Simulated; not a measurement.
A thermal frame of WSe2 (2H layers), cell W32Se64, begun in the crystal structure [in the run: it stayed crystalline; mean temperature 879 K (target 880 K); density 9.22 g/cm³, volume +2 % from the start crystal's], from MD with PBE + D3(BJ), large-core Se at 880 K. Computed with PBE + D3(BJ), large-core Se (plane waves, PAW).

plane-wave cutoff: 420 eV
k-points: Γ only
Fermi-Dirac width: 0.076 eV
spin: not polarised; no spin-orbit coupling

A check of the k-sampling: on the last frame of the same run a denser mesh moved the PBE + D3(BJ), large-core Se forces by 0.036 eV/Å rms, the static pressure by -0.39 GPa and the free energy by -20 meV/atom.

```xyz
96
Lattice="13.1515 0.0000 0.0000 0.0000 11.4971 0.0000 0.0000 0.0000 13.0330" Properties=species:S:1:pos:R:3:forces:R:3 pbc="T T T"
Se    1.4773    1.0541    4.8258   0.613  -0.354   0.021
Se    0.0464    1.8601   11.6029  -0.111   0.750  -0.979
Se   -0.1238    2.0199    8.2501   0.935  -0.447  -0.910
Se    1.4249    1.0238    1.5110   1.318  -0.434   0.504
Se   -0.0697    3.9583    4.9568  -0.399  -0.167  -0.783
Se    1.7363    4.7718   11.5856  -1.103   1.049  -0.013
Se    1.6474    4.9170    8.1448   0.532  -0.325   0.871
Se   -0.3059    3.9713    1.6689   0.593   0.697  -1.083
W     1.6335    0.9390    9.7695  -0.938   0.068   1.853
W    -0.1290    2.0574    3.1819  -0.151  -0.821   1.108
W     0.0703    3.8899    9.8624   0.270  -0.122  -0.042
W     1.5354    4.9187    3.1800  -1.324   0.586   2.701
Se    1.5441    6.8094    4.9564   0.511  -0.419  -0.317
Se   -0.0518    7.4532   11.5259  -0.877   2.437   0.607
Se   -0.0397    7.7268    8.1176  -0.160  -0.330  -0.186
Se    1.6606    6.9180    1.5725  -0.652  -0.947  -0.462
Se    0.0121    9.6206    5.0210   0.559  -0.403  -0.286
Se    1.5666   10.5055   11.5078  -0.069   0.561  -0.144
Se    1.5532   10.5678    8.0553  -0.218   0.177   0.047
Se    0.0572    9.6290    1.6933  -1.029  -0.677  -2.437
W     1.5552    6.8122    9.8833   1.910  -1.512  -1.317
W    -0.0108    7.7435    3.2627  -1.785  -0.834   0.490
W     0.0133    9.5341    9.7829  -1.017   1.066   1.857
W     1.6202   10.5447    3.2277   1.571   0.935   1.060
Se    4.6389    0.9630    5.1641   1.729   0.351  -1.804
Se    3.2846    1.9800   11.5279   0.215  -0.742  -0.686
Se    3.1933    1.8981    8.1467   0.636   1.492  -0.335
Se    4.9385    1.0492    1.5186   0.343  -0.481   1.152
Se    3.1818    3.7945    4.9066  -0.370   0.247  -0.043
Se    4.8555    4.9563   11.5954   1.095  -0.754  -0.387
Se    4.9366    4.9863    8.2703  -0.941  -0.596  -1.089
Se    2.9984    3.7896    1.7115   2.558   0.485  -2.487
W     4.9681    1.0860    9.7334  -0.988  -1.059   1.633
W     3.2850    1.8785    3.2045  -2.023  -0.341   1.243
W     3.2697    3.8888    9.9215   0.679   0.209  -2.004
W     4.8600    4.7508    3.3249  -1.007   1.632   0.663
Se    4.9115    6.6713    5.0785  -1.216   0.336  -0.923
Se    3.2380    7.8127   11.5967   0.227  -0.203  -1.427
Se    3.1862    7.7649    8.0363   0.671  -0.269   1.841
Se    4.9446    6.7634    1.7385  -0.782  -0.614  -0.654
Se    3.3136    9.6441    4.9299  -0.640   0.212   0.422
Se    4.8469   10.6270   11.4148   0.341   0.254  -0.482
Se    4.7197   10.6140    8.0981   1.304   0.487  -0.745
Se    3.6278    9.6173    1.5201  -2.329   0.207   0.100
W     5.0184    6.8204    9.9322  -1.944   1.151  -1.157
W     3.2043    7.8077    3.2739   1.735  -1.296   0.999
W     3.1700    9.7120    9.7647   0.116  -1.607   0.808
W     4.9468   10.5934    3.3159   1.433   1.413   0.860
Se    8.1823    1.0711    5.0731  -0.326  -0.105  -0.325
Se    6.5933    1.8481   11.5965  -0.168   1.377  -1.300
Se    6.5924    2.0026    8.1177   0.559   0.258   0.132
Se    8.1749    0.8338    1.7781  -0.560   1.069  -0.100
Se    6.6273    4.0156    4.9701  -0.761  -0.463   0.547
Se    8.2056    4.8459   11.3752  -0.280   0.472   1.212
Se    8.2883    4.8655    7.9984  -0.218   0.292   1.461
Se    6.4809    3.8802    1.7681   1.049   0.616  -1.782
W     8.3034    1.1020    9.8893  -2.174  -1.551  -1.145
W     6.4840    2.0439    3.3776  -0.341  -2.312   0.729
W     6.5739    3.9724    9.7406   0.044  -1.582   1.613
W     8.1924    5.0922    3.3209  -0.447  -2.228   0.138
Se    8.1186    6.8760    5.1351   0.344  -0.252  -0.621
Se    6.5737    7.9623   11.5147   0.107  -1.357  -0.188
Se    6.5962    7.7135    8.0717  -0.866   0.014   0.007
Se    8.1494    6.9031    1.5172  -0.571  -0.465   1.182
Se    6.6480    9.6950    5.1724  -1.540  -0.768  -0.518
Se    8.1225   10.4635   11.4436   0.102   1.004  -0.636
Se    8.4461   10.6582    8.1415  -2.002   0.309   0.172
Se    6.8201    9.6244    1.7958  -2.214  -0.168  -0.560
W     8.1712    6.8037    9.7906   0.446  -0.047   0.224
W     6.4948    7.6926    3.4014   1.558   1.057   0.418
W     6.4407    9.6285    9.6500   1.354   1.058   1.001
W     8.2667   10.5065    3.5350   0.839   1.761  -0.309
Se   11.5039    0.9984    4.9103  -0.307  -0.250  -0.399
Se    9.7944    1.9933   11.5633   1.058   1.045   0.532
Se    9.7903    2.0986    8.1747   1.216  -0.348   0.144
Se   11.4214    0.8762    1.5821  -0.385   0.305   0.846
Se    9.7079    3.7864    5.0605   0.150   1.081  -0.336
Se   11.5885    4.8547   11.4190  -0.405   0.211   1.213
Se   11.7541    4.9818    8.0602  -1.654  -0.978   0.878
Se    9.6100    3.8279    1.6305   0.564   0.800  -0.283
W    11.4752    1.0500    9.9155  -0.897   1.586  -0.843
W     9.7603    1.9976    3.3038   0.430  -1.118   0.438
W     9.9282    3.9822    9.8524  -0.175  -0.839  -2.040
W    11.2139    4.8579    3.3544   1.349   0.018  -0.987
Se   11.2988    6.6950    5.0105   0.892   0.928  -0.694
Se    9.8106    7.5750   11.6152  -0.091   1.058  -1.260
Se    9.7129    7.8310    8.0779   0.959  -1.154   0.081
Se   11.2506    6.8173    1.4150   0.929  -0.234   2.520
Se    9.9948    9.5924    5.0973  -0.817  -0.252   0.910
Se   11.2917   10.6924   11.4330   2.041  -1.863   1.807
Se   11.5051   10.6694    8.2652   0.097  -0.558  -0.940
Se    9.8172    9.6123    1.7527  -0.243   0.628  -1.844
W    11.4088    6.8002    9.7817   0.600  -0.145  -0.143
W     9.6970    7.8111    3.3338   0.787  -2.239   0.625
W     9.8611    9.5522    9.8325  -0.513  -0.062   0.570
W    11.4953   10.3647    3.3310   0.655   3.341   0.192
```

The free energy on this k-sampling (the code's own zero, frozen cores included) comes out as -497403.8 eV. The static pressure (no kinetic part) comes out as -0.75 GPa and the rms force component comes out as 1.028 eV/Å. The largest force is 3.60 eV/Å on atom 32 and the Kohn-Sham gap at the supercell's Γ point comes out as 0.77 eV.
